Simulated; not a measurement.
# SiC, pressure series

Take SiC (space group Pnma, No. 62) as the base.

```
CELL_PARAMETERS angstrom
      5.81415     0.00000     0.00000
      0.00000     3.12514     0.00000
      0.00000     0.00000     5.18906
ATOMIC_POSITIONS crystal
  Si 0.15937 0.25000 0.40410
  Si 0.34063 0.75000 0.90410
  Si 0.84063 0.75000 0.59590
  Si 0.65937 0.25000 0.09590
  C  0.82462 0.25000 0.39609
  C  0.67538 0.75000 0.89609
  C  0.17538 0.75000 0.60391
  C  0.32462 0.25000 0.10391
```

Cell and atoms are relaxed at each pressure.

All numbers come from PBEsol, PAW, 420 eV (no spin-orbit coupling).

Candidates:
(a) P = −1 GPa
(b) P = 5 GPa
(c) P = 7.5 GPa
(d) P = 0.7 GPa

Base values:

Band gap: 2.49 eV

Task: Order them by band gap, highest first.

Result: (c) P = 7.5 GPa (2.74 eV), (b) P = 5 GPa (2.70 eV), (d) P = 0.7 GPa (2.51 eV), (a) P = −1 GPa (2.47 eV)

No symmetry-breaking start was tried, so stability is untested. The base is a generated model structure; SiC need not exist in this form. This is not the ambient-pressure structure of SiC.
